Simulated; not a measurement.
**NbRu (P4/mmm, No. 123; start mp-432): cohesive energy by level of theory**

No measured value is used here.

```csv
level (code),value (eV/atom),cell (Å³/atom)
LDA,8.81,15.18
PBEsol,7.91,15.48
r²SCAN,6.59,15.79
```

LDA, PBEsol, r²SCAN: the run has no spin polarisation, so it can have missed a magnetic state. LDA, PBEsol, r²SCAN: the relaxation could not lower the start's symmetry, so the cell can be a saddle point above a distorted one. LDA, PBEsol: the free Nb atom has no gap and partly filled levels, so its electronic state is in doubt. Each level is taken at its own relaxed cell. Cutoffs differ between the levels. The program's density-functional and Hartree–Fock values are scalar-relativistic unless marked +SOC, with PAW data made under PBE.

A start named mp-… is a Materials Project structure, which can be a computed phase never made.

The program is an electronic-structure code.
